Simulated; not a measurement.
Base system: WSi2 (space group I4/mmm, No. 139; a = 3.185 Å, c = 7.773 Å; relaxed with 0.1 eV smearing). Axes: x, y, z lie along a, b, c of the conventional cell.

Calculations: plane-wave PAW DFT at the LDA level (unnamed code 420 eV), no SOC.

Base values:

```
Item                             Value
-----------------------------  -------
Shortest interatomic distance  2.571 Å
```

Modification: the cell is stretched by 1.50 % along z with no lateral relaxation, atoms relaxed at fixed cell.

### Question
What does the calculation give for the shortest interatomic distance and energy relative to the base after the change?

### Answer
The shortest interatomic distance goes up by 0.031 Å, from 2.571 Å (Si–Si) to 2.602 Å (W–Si, which is now the shortest pair); the energy goes up by 5.0 meV/atom.

The changed cell carries an imposed strain. No phonon test of stability was made. The final runs are not spin-polarised.
